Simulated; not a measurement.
Consider a periodic stack without vacuum, bcc Mo (1 1 0) on Si0.75Ge0.25, ordered (0 0 1), Al on 2 of 4 substrate sites at each interface (film strained to the substrate, started from cuts of the bulks and a machine-learned relaxation; slabs Ge10Si30Al4 and Mo45, which can lie off the formulas): substrate slab Ge10Si30Al4, film Mo45, surface cells [[-1, 1], [-1, -1]] and [[-4, -1], [-3, -3]], film strained by -4.7 and +1.1 %, outermost planes Si/Si and Mo/Mo as cut, which need not be the usual terminations and can put a slab off its formula. Its start:

```yaml
crystal:
  lattice:
    - [7.82439, 0.00000, 0.00033]
    - [0.00030, 7.82439, -0.11354]
    - [-1.96081, -2.37239, 25.58736]
  atoms:
    - { symbol: Ge, position: [0.61332, 0.51972, 0.17513] }
    - { symbol: Ge, position: [0.07494, 0.03705, 0.18167] }
    - { symbol: Si, position: [0.59195, 0.02800, 0.18170] }
    - { symbol: Si, position: [0.08661, 0.52794, 0.18138] }
    - { symbol: Al, position: [0.54683, 0.44434, 0.06649] }
    - { symbol: Al, position: [0.19616, 0.54659, 0.06194] }
    - { symbol: Si, position: [0.58589, 0.77064, 0.05493] }
    - { symbol: Si, position: [0.93747, 0.27590, 0.05105] }
    - { symbol: Ge, position: [0.62699, 0.10833, 0.05327] }
    - { symbol: Ge, position: [0.25754, 0.86961, 0.05920] }
    - { symbol: Si, position: [0.26216, 0.20865, 0.05117] }
    - { symbol: Si, position: [0.91343, 0.76947, 0.06199] }
    - { symbol: Si, position: [0.81425, 0.99716, 0.12286] }
    - { symbol: Si, position: [0.32721, 0.41122, 0.13966] }
    - { symbol: Si, position: [0.32424, 0.08999, 0.13697] }
    - { symbol: Si, position: [0.86880, 0.52056, 0.10883] }
    - { symbol: Ge, position: [0.63847, 0.60300, 0.39802] }
    - { symbol: Ge, position: [0.14389, 0.10717, 0.39923] }
    - { symbol: Si, position: [0.63792, 0.11825, 0.39910] }
    - { symbol: Si, position: [0.15143, 0.59665, 0.39718] }
    - { symbol: Si, position: [0.60552, 0.29500, 0.23538] }
    - { symbol: Si, position: [0.09667, 0.79768, 0.23465] }
    - { symbol: Si, position: [0.60600, 0.79559, 0.23343] }
    - { symbol: Si, position: [0.09768, 0.30549, 0.23759] }
    - { symbol: Ge, position: [0.86340, 0.31885, 0.29256] }
    - { symbol: Ge, position: [0.36598, 0.81882, 0.28775] }
    - { symbol: Si, position: [0.36611, 0.31715, 0.28815] }
    - { symbol: Si, position: [0.86454, 0.81728, 0.29002] }
    - { symbol: Si, position: [0.87518, 0.08433, 0.34612] }
    - { symbol: Si, position: [0.37758, 0.58215, 0.34148] }
    - { symbol: Si, position: [0.38061, 0.09275, 0.34309] }
    - { symbol: Si, position: [0.88311, 0.59030, 0.34594] }
    - { symbol: Si, position: [0.64466, 0.38009, 0.46109] }
    - { symbol: Si, position: [0.15826, 0.85787, 0.44936] }
    - { symbol: Si, position: [0.64371, 0.88161, 0.44853] }
    - { symbol: Si, position: [0.22327, 0.37682, 0.45332] }
    - { symbol: Ge, position: [0.06750, 0.39035, 0.53109] }
    - { symbol: Ge, position: [0.15992, 0.00730, 0.53648] }
    - { symbol: Si, position: [0.47464, 0.55472, 0.53598] }
    - { symbol: Si, position: [0.90342, 0.83838, 0.49613] }
    - { symbol: Al, position: [0.80143, 0.14592, 0.52808] }
    - { symbol: Al, position: [0.48402, 0.88507, 0.52844] }
    - { symbol: Si, position: [0.47133, 0.23044, 0.53930] }
    - { symbol: Si, position: [0.80894, 0.59920, 0.53621] }
    - { symbol: Mo, position: [0.00289, 0.58286, 0.61892] }
    - { symbol: Mo, position: [0.65014, 0.71084, 0.61467] }
    - { symbol: Mo, position: [0.00422, 0.23930, 0.61434] }
    - { symbol: Mo, position: [0.67271, 0.37804, 0.60914] }
    - { symbol: Mo, position: [0.96740, 0.90031, 0.60200] }
    - { symbol: Mo, position: [0.32659, 0.46079, 0.61140] }
    - { symbol: Mo, position: [0.65855, 0.04441, 0.61369] }
    - { symbol: Mo, position: [0.33679, 0.12931, 0.61888] }
    - { symbol: Mo, position: [0.31942, 0.79368, 0.60877] }
    - { symbol: Mo, position: [0.84713, 0.84014, 0.70400] }
    - { symbol: Mo, position: [0.51331, 0.94821, 0.70515] }
    - { symbol: Mo, position: [0.84898, 0.50581, 0.70435] }
    - { symbol: Mo, position: [0.51391, 0.61514, 0.70343] }
    - { symbol: Mo, position: [0.85015, 0.17042, 0.70250] }
    - { symbol: Mo, position: [0.18295, 0.72598, 0.70335] }
    - { symbol: Mo, position: [0.51860, 0.28549, 0.70552] }
    - { symbol: Mo, position: [0.18448, 0.38978, 0.70568] }
    - { symbol: Mo, position: [0.17918, 0.05195, 0.70355] }
    - { symbol: Mo, position: [0.70267, 0.09352, 0.79420] }
    - { symbol: Mo, position: [0.37165, 0.20505, 0.79521] }
    - { symbol: Mo, position: [0.70498, 0.75809, 0.79520] }
    - { symbol: Mo, position: [0.37199, 0.86892, 0.79516] }
    - { symbol: Mo, position: [0.70429, 0.42880, 0.79552] }
    - { symbol: Mo, position: [0.03801, 0.98023, 0.79401] }
    - { symbol: Mo, position: [0.37092, 0.53932, 0.79537] }
    - { symbol: Mo, position: [0.03688, 0.64838, 0.79552] }
    - { symbol: Mo, position: [0.03863, 0.31625, 0.79434] }
    - { symbol: Mo, position: [0.56323, 0.35841, 0.88716] }
    - { symbol: Mo, position: [0.22723, 0.46131, 0.88508] }
    - { symbol: Mo, position: [0.55806, 0.01731, 0.88371] }
    - { symbol: Mo, position: [0.22887, 0.12462, 0.88488] }
    - { symbol: Mo, position: [0.56044, 0.68387, 0.88880] }
    - { symbol: Mo, position: [0.89792, 0.23557, 0.88224] }
    - { symbol: Mo, position: [0.22606, 0.79369, 0.88628] }
    - { symbol: Mo, position: [0.89378, 0.90081, 0.88407] }
    - { symbol: Mo, position: [0.88819, 0.56983, 0.88853] }
    - { symbol: Mo, position: [0.40746, 0.61066, 0.98123] }
    - { symbol: Mo, position: [0.07476, 0.71240, 0.97659] }
    - { symbol: Mo, position: [0.42146, 0.28052, 0.97528] }
    - { symbol: Mo, position: [0.08341, 0.37445, 0.97355] }
    - { symbol: Mo, position: [0.41660, 0.94746, 0.97980] }
    - { symbol: Mo, position: [0.75820, 0.51772, 0.99672] }
    - { symbol: Mo, position: [0.07820, 0.04300, 0.97932] }
    - { symbol: Mo, position: [0.75082, 0.17571, 0.96772] }
    - { symbol: Mo, position: [0.74590, 0.83915, 0.97688] }
```

The start was prepared with a machine-learned potential, and the result is one local minimum, with the in-plane cell held and forces under 0.04 eV/Å; the film can end far from its bulk form.

Calculation: PBE (plane waves to 420 eV, PAW). Scalar-relativistic, without spin–orbit coupling; the runs are not spin-polarised; PBE gaps are too small against experiment. Its k-point mesh 4×4×1, Fermi–Dirac width 0.05 eV.

Question: Predict the relaxed interface.

Answer: 
| Item | Value |
|---|---|
| interface area | 61.2 Å² |
| period | 25.73 Å |
| heights between the nearest atoms of the two slabs at the two interfaces | 1.84 and 1.93 Å |
| Mo–Si contacts across the interfaces within 1.22 times the sum of covalent radii | 25, mean 2.74 Å |
| Al–Mo contacts across the interfaces within 1.22 times the sum of covalent radii | 16, mean 2.88 Å |
| Ge–Mo contacts across the interfaces within 1.22 times the sum of covalent radii | 15, mean 2.82 Å |
